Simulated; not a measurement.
Starting geometry of a relaxation of a model of amorphous Hf10Si10O38 on rock-salt TiN (001), as a machine-learned potential (CHGNet) left it. It is a model cell: composition and starting density were chosen by hand.

```xyz
130
Lattice="9.0090 0.0000 0.0000 0.0000 9.0090 0.0000 0.0000 0.0000 19.0534" Properties=species:S:1:pos:R:3 pbc="T T T"
N      8.8510     0.4666     0.1402
N      8.9944     3.4301    19.0222
N      8.8250     6.4524     0.1835
N      2.9880     0.3330    18.5755
N      2.8931     3.4325     0.1896
N      2.8526     6.4634    19.0288
N      5.8999     0.4323     0.1287
N      5.8081     3.4408    18.9573
N      5.8854     6.4434     0.2512
N      1.3598     1.9352     2.1994
N      1.3494     4.9546     2.2449
N      1.3558     7.9640     2.1740
N      4.3553     1.9285     2.1911
N      4.3458     4.9540     2.2704
N      4.3419     7.9568     2.1837
N      7.3583     1.9709     2.1550
N      7.3546     4.9256     2.1804
N      7.3551     7.9609     2.2200
N      8.8174     0.4662     4.3828
N      8.8268     3.4456     4.3565
N      8.8345     6.4542     4.3756
N      2.8348     0.4435     4.3483
N      2.8372     3.4553     4.4073
N      2.8302     6.4603     4.4102
N      5.8517     0.4605     4.3823
N      5.8336     3.4502     4.3866
N      5.8257     6.4474     4.4400
N      1.2902     1.9287     6.4395
N      1.2804     4.9453     6.4724
N      1.2867     7.9928     6.4565
N      4.3324     1.9102     6.4061
N      4.2809     4.9738     6.6274
N      4.3387     7.9893     6.4738
N      7.3726     1.9966     7.1151
N      7.3391     4.9499     6.4402
N      7.3271     7.9766     6.4807
Ti     1.4072     1.9215     0.1753
Ti     1.3547     4.9590     0.1893
Ti     1.2451     7.9634     0.0946
Ti     4.4216     1.9253     0.1670
Ti     4.3413     4.9373     0.2769
Ti     4.4620     7.8795     0.1310
Ti     7.4275     1.9577     0.0293
Ti     7.3423     5.0080     0.1126
Ti     7.3646     7.9770     0.1481
Ti     8.8503     0.4504     2.2193
Ti     8.8587     3.4512     2.1862
Ti     8.8453     6.4534     2.2425
Ti     2.8556     0.4312     2.2824
Ti     2.8545     3.4413     2.2647
Ti     2.8422     6.4642     2.2253
Ti     5.8633     0.4466     2.2218
Ti     5.8532     3.4479     2.2158
Ti     5.8561     6.4498     2.2950
Ti     1.3283     1.9580     4.3203
Ti     1.3452     4.9548     4.3457
Ti     1.3290     7.9513     4.3149
Ti     4.3450     1.9657     4.3345
Ti     4.3219     4.9596     4.4218
Ti     4.3367     7.9385     4.3429
Ti     7.3285     1.9673     4.2193
Ti     7.3167     4.9444     4.3387
Ti     7.3290     7.9554     4.3466
Ti     8.8493     0.4479     6.3771
Ti     8.8507     3.5015     6.3564
Ti     8.8100     6.4602     6.3601
Ti     2.8325     0.4548     6.3473
Ti     2.7680     3.3683     6.4870
Ti     2.7417     6.5306     6.4821
Ti     5.7938     0.4085     6.3766
Ti     5.7917     3.4597     6.4601
Ti     5.8742     6.4755     6.5022
Hf     7.1486     6.3590    10.3163
Hf     1.8618     7.6231    10.5076
Hf     6.9340     4.9667    13.6037
Hf     2.6425     6.6141    16.8264
Hf     5.7687     3.3536    16.6783
Hf     7.5766     1.6510    13.6618
Hf     3.1180     7.7911    13.7263
Hf     0.5031     3.3364    16.6503
Hf     2.8439     2.3731    10.3500
Hf     4.1143     4.9908     8.7379
Si     4.1463     5.4716    11.9278
Si     4.3810     1.6111    13.0121
Si     6.1104     6.6393    16.3422
Si     3.1567     4.0178    14.6431
Si     0.4559     7.0404    14.0821
Si     7.0105     2.3483     8.7766
Si     8.7887     3.6620    11.0462
Si     3.0780     0.8596    16.9092
Si     8.7132     8.2042    15.8973
Si     7.6569     0.0317    10.7562
O      6.6833     3.3488    14.7125
O      1.9201     6.5616    14.8460
O      6.5274     7.9589    11.2454
O      7.8131     3.3885    12.3729
O      7.5878     2.5551    17.0092
O      4.0486     2.7522    14.1258
O      6.0183     6.3957    14.7200
O      7.2633     7.7976    16.7063
O      8.5142     0.6826    15.1518
O      8.7043     5.6589    13.6971
O      3.1282     0.5711    13.0336
O      5.8124     5.4098    11.8865
O      4.4287     1.8235    16.8957
O      2.3780     0.4154    10.1290
O      8.2095     3.1219     9.6022
O      3.9325     4.5910    15.9852
O      3.6153     7.0245    11.7398
O      0.9399     7.9322    17.0188
O      8.2879     0.8485    11.9916
O      8.7517     5.2914    10.8456
O      3.6189     4.5179    10.7489
O      5.8178     6.1102     8.8988
O      4.6827     7.1043    16.9867
O      1.2560     3.0452    11.2801
O      3.1283     8.7360    15.7176
O      8.7778     7.9392    10.1218
O      6.9028     0.9185     9.5964
O      2.8838     3.2917     8.5883
O      1.6057     3.6197    14.8669
O      1.3496     5.0616    17.1703
O      4.4598     2.1583    11.4904
O      2.7319     6.5187     9.0536
O      5.7783     0.9188    13.5017
O      3.5128     5.1478    13.4091
O      6.6451     5.2087    16.9750
O      1.2974     7.5780    12.6655
O      5.6789     3.3110     8.6990
O      1.7007     1.7979    16.9466
```

These are PBE, scalar-relativistic without spin-orbit coupling (plane waves to 420 eV, PAW) values and carry that method's errors. Sampling: a 2×2×1 Γ-centred mesh; Fermi-Dirac width 0.1 eV; no spin polarisation. The cell may change along c alone.

Cut-offs for bonds: N-N 1.70 Å, N-Ti 2.92 Å, N-Hf 2.71 Å, N-Si 2.18 Å, N-O 1.64 Å, Ti-Ti 3.12 Å, Ti-Hf 3.23 Å, Ti-Si 2.78 Å, Ti-O 2.49 Å, Hf-Hf 3.34 Å, Hf-Si 2.89 Å, Hf-O 2.76 Å, Si-Si 2.60 Å, Si-O 1.92 Å, O-O 1.58 Å. Two cations that share two anions don't count as bonded, nor two that share one unless they lie closer than Ti-Ti 3.04 Å, Ti-Hf 3.15 Å, Ti-Si 2.71 Å, Hf-Hf 3.25 Å, Hf-Si 2.81 Å, Si-Si 2.38 Å.

What does the relaxation do?

The energy falls by 16 meV/atom in 20 steps, and the largest force component goes from 1.58 to 0.019 eV/Å. The calculation finished and met its thresholds. The volume changes by -1.4 %, to 1524.9 Å³ (the energy change holds a step of up to some meV/atom where a fresh plane-wave basis is taken at the new cell). Stress components of up to 3.9 GPa stay. Mean coordination at one set of cut-offs (metal atoms count anions alone where O, N, F or Cl are present; crystal and film together): N 5.67 to 5.67, Ti 5.78 to 5.75, Hf 5.50 to 5.60, Si 4.00 to 4.00, O 2.55 to 2.55.

How do the atoms move (Å, apart from the cell's own change and a common shift)?


```
atom     dx     dy     dz
----  -----  -----  -----
O127   0.03   0.02  -0.91
Hf79   0.70   0.00   0.26
O99   -0.28   0.45  -0.36
O98   -0.32  -0.33   0.29
O126   0.32  -0.38   0.08
O128  -0.34  -0.16  -0.28
O94    0.29   0.06  -0.25
O93   -0.28  -0.20  -0.13
O125  -0.21  -0.25   0.13
Si85   0.01   0.14  -0.31
O100   0.10   0.00  -0.28
Si87   0.21  -0.11  -0.17
O103  -0.04  -0.27   0.00
O109  -0.01  -0.11   0.24
Si84  -0.18  -0.12   0.14
Si91   0.14   0.04  -0.19
O123  -0.10   0.03   0.21
O118  -0.14  -0.01  -0.18
O102  -0.09   0.01   0.20
O119  -0.20  -0.04  -0.07
Hf78  -0.19  -0.08  -0.04
Hf75  -0.11  -0.04   0.16
O107   0.03  -0.18   0.07
O115   0.06  -0.04  -0.16
O111  -0.14   0.02  -0.10
Si86  -0.08  -0.13   0.09
O108  -0.13  -0.04   0.10
O122  -0.13   0.04  -0.08
Si92  -0.12  -0.02  -0.09
O121  -0.13   0.07  -0.02
O117   0.11   0.04   0.08
N4    -0.02   0.05   0.13
Ti44   0.06   0.06   0.11
O101   0.03   0.05  -0.12
O110   0.04   0.00  -0.12
N9     0.05   0.02  -0.12
O105  -0.01   0.03   0.12
Si83   0.03  -0.10   0.07
O112  -0.09  -0.08  -0.03
O96   -0.02  -0.01   0.12
N8     0.07   0.09  -0.03
Ti51   0.01   0.03  -0.11
O97   -0.03  -0.01  -0.11
O116  -0.02   0.00   0.10
N30    0.02   0.02   0.10
O114   0.01   0.08  -0.07
O129   0.06   0.07   0.02
N36    0.03   0.02   0.09
Ti48   0.07   0.04   0.06
Si90  -0.01   0.02   0.09
Si89  -0.04  -0.05   0.07
N29    0.02   0.03   0.08
Hf76   0.00  -0.09   0.00
Hf73  -0.08  -0.03   0.03
N35    0.02   0.02   0.08
Ti40   0.03   0.08  -0.02
N31    0.02   0.02   0.08
O106  -0.06   0.02  -0.05
Ti42   0.07   0.04   0.01
Ti59   0.02   0.02   0.07
N33    0.00   0.02   0.08
Ti71   0.01   0.04   0.07
N28    0.02   0.02   0.07
Ti38   0.05   0.01  -0.06
N5     0.01   0.04  -0.06
Hf81  -0.05   0.01   0.06
Ti69   0.01   0.03   0.07
Hf74  -0.07   0.01   0.00
Ti47   0.07   0.02   0.01
Ti65   0.03   0.03   0.06
Ti45   0.03   0.02   0.06
O95   -0.06  -0.01   0.02
Ti46   0.05   0.03   0.03
Ti41   0.00   0.02  -0.07
N2    -0.05   0.04   0.00
N6     0.03   0.04  -0.04
N17    0.02   0.05   0.03
O104   0.05  -0.04   0.01
Ti37   0.02   0.06  -0.03
Hf80  -0.06  -0.02   0.00
N1     0.03   0.02  -0.05
Ti43   0.01  -0.03   0.05
N7     0.03   0.02  -0.05
Ti64   0.04  -0.01   0.04
Ti72   0.03   0.03   0.04
Ti52   0.01   0.03   0.05
Ti58   0.04   0.04   0.00
N20    0.03   0.03   0.04
Ti56   0.04   0.02   0.03
N3     0.03   0.03  -0.03
Ti57   0.04   0.01   0.04
Hf77  -0.03   0.02   0.04
N14    0.02   0.02  -0.03
N19    0.03   0.01   0.03
Ti70   0.00   0.01   0.05
O120   0.02  -0.02   0.03
N10    0.04   0.02   0.01
O124  -0.04   0.00  -0.01
Ti66   0.02   0.02   0.03
N11    0.03   0.03  -0.01
Ti67   0.01   0.03   0.03
N21    0.02   0.02   0.03
N25    0.01   0.02   0.03
N12    0.02   0.03   0.02
Ti53   0.00   0.02  -0.04
Ti61   0.02   0.03   0.00
N15    0.03   0.02   0.01
N27    0.03   0.02   0.00
N13    0.01   0.03   0.02
N16    0.03   0.01   0.02
N22    0.02   0.03   0.02
Ti63   0.01   0.03   0.02
Ti50   0.02   0.03   0.02
Ti55   0.01   0.03   0.00
N18    0.03   0.02   0.00
Ti49   0.02   0.02   0.01
O130   0.00   0.03   0.02
Ti54   0.00   0.03   0.01
N26    0.03   0.02   0.00
N24    0.02   0.02  -0.01
O113  -0.01  -0.01   0.02
Si88  -0.01  -0.02   0.00
Ti68   0.01   0.00   0.02
N34    0.01   0.00  -0.02
N32    0.01   0.02  -0.01
N23    0.02   0.01   0.00
Ti60   0.02   0.00   0.01
Hf82  -0.01   0.00   0.02
Ti62   0.01   0.01   0.01
Ti39   0.00  -0.01   0.00
```
